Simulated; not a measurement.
Cost and result by functional for the surface energy, mean of two unlike faces, of the (111) (indexed on the two-atom tetragonal cell) surface of TiAl in its 1x1 cell (cut with top plane Al, bottom plane Ti), outermost plane spacing 0.90 Å in the ideal cut, in the program (plane waves, PAW). Single points on the PBE structure, on one kind of machine; costs are rough ratios of the slab run's core time (references not counted) to the cheapest single point. r2SCAN's cost holds its higher cutoff (500 against 420 eV). Differences are taken against r2SCAN for comparison alone: no measured value is at hand, so the table doesn't rank accuracy.

Slab: 12 atoms, Al6Ti6, 9.9 Å thick at the start (thin: gaps and levels are the slab's own); k 10x8x1, smearing 0.1 eV, dipole-corrected; all atoms relaxed; held to the part of the start's symmetry that mesh and held atoms allow; no spin, no spin-orbit, no U. These notes are the PBE run's.

| functional | relative cost | surface energy, mean of two unlike faces, (J/m²) | less r2SCAN (J/m²) |
|---|---|---|---|
| PBEsol | 1 | 2.27 | 0.01 |
| LDA | 1 | 2.34 | 0.08 |
| RPBE | 1 | 1.93 | -0.32 |
| r2SCAN | 2 | 2.25 | 0.00 |
| PBE (the relaxed run's value) | – | 2.07 | -0.18 |

The values span 0.40 J/m², while the single points' costs differ by a factor of roughly 2. Differences are of unrounded values.

The program is an electronic-structure code.
